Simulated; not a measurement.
Start of a relaxation of (BeTe)6/(CdS)6 zinc blende (001) superlattice on CdS (CdS held in this type, which need not be the stable form):

```
CELL_PARAMETERS angstrom
      4.19022     0.00000     0.00000
      0.00000     4.19022     0.00000
      0.00000     0.00000    34.12723
ATOMIC_POSITIONS crystal
  Be 0.00000 0.00000 0.00000
  Te 0.50000 0.00000 0.03993
  Be 0.50000 0.50000 0.07986
  Te 0.00000 0.50000 0.11978
  Be 0.00000 0.00000 0.15971
  Te 0.50000 0.00000 0.19964
  Be 0.50000 0.50000 0.23957
  Te 0.00000 0.50000 0.27949
  Be 0.00000 0.00000 0.31942
  Te 0.50000 0.00000 0.35935
  Be 0.50000 0.50000 0.39928
  Te 0.00000 0.50000 0.43920
  Cd 0.00000 0.00000 0.48087
  S  0.50000 0.00000 0.52428
  Cd 0.50000 0.50000 0.56768
  S  0.00000 0.50000 0.61109
  Cd 0.00000 0.00000 0.65449
  S  0.50000 0.00000 0.69790
  Cd 0.50000 0.50000 0.74130
  S  0.00000 0.50000 0.78471
  Cd 0.00000 0.00000 0.82812
  S  0.50000 0.00000 0.87152
  Cd 0.50000 0.50000 0.91493
  S  0.00000 0.50000 0.95833
```

All values below come from PBE (plane waves to 420 eV, PAW). No spin–orbit coupling. Its k-point mesh 6×6×1, Fermi–Dirac width 0.01 eV.

Held fixed: cell quantities a, b, angles; free forces relaxed under 0.02 eV/Å.

What does it relax into, and how much energy is released?

The energy falls by 0.930 eV, and the end has space group Pmm2, which the start had and the run cannot lower.

```
CELL_PARAMETERS angstrom
      4.19022     0.00000     0.00000
      0.00000     4.19022     0.00000
      0.00000     0.00000    34.14969
ATOMIC_POSITIONS crystal
  Be 0.00000 0.00000 0.99408
  Te 0.50000 0.00000 0.03354
  Be 0.50000 0.50000 0.07325
  Te 0.00000 0.50000 0.11320
  Be 0.00000 0.00000 0.15313
  Te 0.50000 0.00000 0.19304
  Be 0.50000 0.50000 0.23298
  Te 0.00000 0.50000 0.27289
  Be 0.00000 0.00000 0.31282
  Te 0.50000 0.00000 0.35275
  Be 0.50000 0.50000 0.39298
  Te 0.00000 0.50000 0.43192
  Cd 0.00000 0.00000 0.48707
  S  0.50000 0.00000 0.53069
  Cd 0.50000 0.50000 0.57426
  S  0.00000 0.50000 0.61763
  Cd 0.00000 0.00000 0.66106
  S  0.50000 0.00000 0.70443
  Cd 0.50000 0.50000 0.74784
  S  0.00000 0.50000 0.79123
  Cd 0.00000 0.00000 0.83463
  S  0.50000 0.00000 0.87803
  Cd 0.50000 0.50000 0.92148
  S  0.00000 0.50000 0.96551
```
